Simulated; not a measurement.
The parent structure is CuCl in the zinc blende structure (space group F-43m, No. 216; a = 5.424 Å). Axes: x, y, z lie along the cube axes.

Method: PBE (plane waves to 420 eV, PAW, no spin-orbit coupling).

Before the change:

| Quantity | Value |
|---|---|
| Valence-band top at Γ | 0.00, 0.00, 0.00 eV |

Perturbation: a free-standing slab of 6 layers (12 atoms, 2 a layer) is cut normal to [110], with 15 Å of vacuum and the in-plane cell held at bulk.

Problem. What does the calculation give for the gap character and valence-band top at Γ after the change?

Solution. The gap character amounts to indirect, Γ → X; the valence-band top at Γ (three highest levels, from the VBM) goes from 0.00, 0.00, 0.00 eV to 0.00, -0.01, -0.03 eV.

Whether these cells are dynamically stable was not tested. No Hubbard U is applied. All final runs are without spin polarisation. Labels are those of the standard path for the cell's own space group.

The program is a first-principles code.
